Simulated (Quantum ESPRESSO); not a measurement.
## Quantum ESPRESSO run on CoPdO2 (R-3m, 4 atoms in the cell): self-consistent single point

Method: PBE, PSlibrary PAW (PBE) pseudopotentials (plane waves; Quantum ESPRESSO 7.5).

Input as run:

```fortran
&control
    calculation = 'scf',
    prefix = 'scf',
    outdir = './work',
    pseudo_dir = './',
    tprnfor = .true.,
    tstress = .true.,
/
&system
    ibrav = 0,
    nat = 4,
    ntyp = 3,
    ecutwfc = 55,
    ecutrho = 660,
    occupations = 'smearing',
    smearing = 'fermi-dirac',
    degauss = 0.0073499,
    nspin = 2,
    starting_magnetization(1) = 0.333,
/
&electrons
    conv_thr = 1e-10,
    mixing_beta = 0.3,
/
ATOMIC_SPECIES
Co    58.9332  Co.pbe-n-kjpaw_psl.1.0.0.UPF
Pd   106.4200  Pd.pbe-n-kjpaw_psl.1.0.0.UPF
O     15.9990  O.pbe-n-kjpaw_psl.0.1.UPF
CELL_PARAMETERS angstrom
   1.39632720     0.80616988     5.81061300
  -1.39632720     0.80616988     5.81061300
   0.00000000    -1.61233977     5.81061300
ATOMIC_POSITIONS crystal
Co    0.50000000    0.50000000    0.50000000
Pd    0.00000000    0.00000000    0.00000000
O     0.88752600    0.88752600    0.88752600
O     0.11247400    0.11247400    0.11247400
K_POINTS automatic
9 9 9  0 0 0
```

Output (repeated stretches shortened):

```
     file Co.pbe-n-kjpaw_psl.1.0.0.UPF: wavefunction(s)  4S 3D renormalized
     file Pd.pbe-n-kjpaw_psl.1.0.0.UPF: wavefunction(s)  5S 4D renormalized
     file O.pbe-n-kjpaw_psl.0.1.UPF: wavefunction(s)  2P renormalized
     Message from routine setup:
     using ibrav=0 with symmetry is DISCOURAGED, use correct ibrav instead
     G-vector sticks info
     --------------------
     sticks:   dense  smooth     PW     G-vecs:    dense   smooth      PW
     Sum        3075    1021    349                75893    14613    2911

     bravais-lattice index     =            0
     lattice parameter (alat)  =      11.3954  a.u.
     unit-cell volume          =     264.8400 (a.u.)^3
     number of atoms/cell      =            4
     number of atomic types    =            3
     number of electrons       =        31.00
     number of Kohn-Sham states=           20
     kinetic-energy cutoff     =      55.0000  Ry
     charge density cutoff     =     660.0000  Ry
     scf convergence threshold =      1.0E-10
     mixing beta               =       0.3000
     number of iterations used =            8  plain     mixing
     Exchange-correlation= SLA  PW   PBX  PBC
                           (   1   4   3   4   0   0   0)

     crystal axes: (cart. coord. in units of alat)
               a(1) = (   0.231557   0.133690   0.963591 )
               a(2) = (  -0.231557   0.133690   0.963591 )
               a(3) = (   0.000000  -0.267379   0.963591 )

     reciprocal axes: (cart. coord. in units 2 pi/alat)
               b(1) = (  2.159294  1.246669  0.345928 )
               b(2) = ( -2.159294  1.246669  0.345928 )
               b(3) = (  0.000000 -2.493338  0.345928 )

     ./Co.pbe-n-kjpaw_psl.1.0.0.UPF
     Pseudo is Projector augmented-wave + core cor, Zval =  9.0
     Shape of augmentation charge: PSQ
     Using radial grid of 1193 points,  6 beta functions with:
     Q(r) pseudized with 0 coefficients

     ./Pd.pbe-n-kjpaw_psl.1.0.0.UPF
     Pseudo is Projector augmented-wave + core cor, Zval = 10.0
     Shape of augmentation charge: PSQ
     Using radial grid of 1235 points,  6 beta functions with:
     Q(r) pseudized with 0 coefficients

     ./O.pbe-n-kjpaw_psl.0.1.UPF
     Pseudo is Projector augmented-wave + core cor, Zval =  6.0
     Shape of augmentation charge: BESSEL
     Using radial grid of 1095 points,  4 beta functions with:
     Q(r) pseudized with 0 coefficients

     atomic species   valence    mass     pseudopotential
     Co                9.00    58.93320     Co( 1.00)
     Pd               10.00   106.42000     Pd( 1.00)
     O                 6.00    15.99900     O ( 1.00)

     Starting magnetic structure
     atomic species   magnetization
     Co              0.333
     Pd              0.000
     O               0.000

     12 Sym. Ops., with inversion, found

   Cartesian axes

     site n.     atom                  positions (alat units)
         1        Co     tau(   1) = (   0.0000000  -0.0000000   1.4453871  )
         2        Pd     tau(   2) = (   0.0000000   0.0000000   0.0000000  )
         3        O      tau(   3) = (   0.0000000  -0.0000000   2.5656373  )
         4        O      tau(   4) = (   0.0000000  -0.0000000   0.3251369  )

     number of k points=    85  Fermi-Dirac smearing, width (Ry)=  0.0073
                       cart. coord. in units 2pi/alat
        k(    1) = (   0.0000000   0.0000000   0.0000000), wk =   0.0013717
        k(    2) = (   0.0000000  -0.2770376   0.0384365), wk =   0.0082305
        k(    3) = (   0.0000000  -0.5540752   0.0768729), wk =   0.0082305
   [... 82 lines left out ...]

     Dense  grid:    75893 G-vectors     FFT dimensions: (  96,  96,  96)

     Smooth grid:    14613 G-vectors     FFT dimensions: (  54,  54,  54)

     Initial potential from superposition of free atoms

     starting charge      30.9992, renormalised to      31.0000

     Self-consistent Calculation

     iteration #  1     ecut=    55.00 Ry     beta= 0.30
     Davidson diagonalization with overlap
     ethr =  1.00E-02,  avg # of iterations =  3.0

     total energy              =    -574.11463334 Ry
     estimated scf accuracy    <       5.16025935 Ry

     total magnetization       =     1.33 Bohr mag/cell
     absolute magnetization    =     1.78 Bohr mag/cell

     iteration #  2     ecut=    55.00 Ry     beta= 0.30
     Davidson diagonalization with overlap
     ethr =  1.00E-02,  avg # of iterations =  3.1

     total energy              =    -574.64356778 Ry
     estimated scf accuracy    <      32.84401929 Ry

     total magnetization       =     1.50 Bohr mag/cell
     absolute magnetization    =     1.58 Bohr mag/cell

     iteration #  3     ecut=    55.00 Ry     beta= 0.30
     Davidson diagonalization with overlap
     ethr =  1.00E-02,  avg # of iterations =  2.1

     total energy              =    -576.32665188 Ry
     estimated scf accuracy    <       1.51033881 Ry

     total magnetization       =     1.10 Bohr mag/cell
     absolute magnetization    =     1.31 Bohr mag/cell

   [... 16 blocks of this kind left out ...]

     iteration # 20     ecut=    55.00 Ry     beta= 0.30
     Davidson diagonalization with overlap
     ethr =  1.62E-12,  avg # of iterations =  1.5

     total energy              =    -576.41560969 Ry
     estimated scf accuracy    <          1.4E-10 Ry

     total magnetization       =     0.00 Bohr mag/cell
     absolute magnetization    =     0.00 Bohr mag/cell

     iteration # 21     ecut=    55.00 Ry     beta= 0.30
     Davidson diagonalization with overlap
     ethr =  4.55E-13,  avg # of iterations =  1.8

     Magnetic moment per site  (integrated on atomic sphere of radius R)
     atom   1 (R=0.128)  charge=  6.2266  magn=  0.0000
     atom   2 (R=0.134)  charge=  6.1537  magn=  0.0000
     atom   3 (R=0.128)  charge=  5.2194  magn=  0.0000
     atom   4 (R=0.128)  charge=  5.2194  magn=  0.0000

     End of self-consistent calculation

     Number of k-points >= 100: set verbosity='high' to print the bands.

     the Fermi energy is    12.7367 ev

!    total energy              =    -576.41560970 Ry
     estimated scf accuracy    <          4.3E-11 Ry
     smearing contrib. (-TS)   =      -0.00200858 Ry
     internal energy E=F+TS    =    -576.41360111 Ry

     The total energy is F=E-TS. E is the sum of the following terms:
     one-electron contribution =     -15.59213938 Ry
     hartree contribution      =      43.09651895 Ry
     xc contribution           =     -69.25380593 Ry
     ewald contribution        =    -163.12940739 Ry
     one-center paw contrib.   =    -371.53476736 Ry

     total magnetization       =     0.00 Bohr mag/cell
     absolute magnetization    =     0.00 Bohr mag/cell

     convergence has been achieved in  21 iterations

     Forces acting on atoms (cartesian axes, Ry/au):

     atom    1 type  1   force =     0.00000000    0.00000000    0.00000000
     atom    2 type  2   force =     0.00000000    0.00000000    0.00000000
     atom    3 type  3   force =     0.00000000    0.00000000   -0.00017967
     atom    4 type  3   force =     0.00000000    0.00000000    0.00017967

     Total force =     0.000254     Total SCF correction =     0.000010

          total   stress  (Ry/bohr**3)                   (kbar)     P=      193.28
   0.00113338   0.00000000  -0.00000000          166.73        0.00       -0.00
   0.00000000   0.00113338   0.00000000            0.00      166.73        0.00
   0.00000000   0.00000000   0.00167484            0.00        0.00      246.38

   JOB DONE.
```

The run converged in 21 iterations.

The starting cell comes from a database of computed structures (which also holds hypothetical and non-ambient phases and stackings), without a prior relaxation at this level. Its lattice was rescaled by a random factor within 2.5 % of one. The starting moments vanished: the run ended non-magnetic, which need not be the lowest state. With a pressure of about 19 GPa the cell is away from its equilibrium volume at this level.

Cost on one core of a shared machine: roughly 10 min.
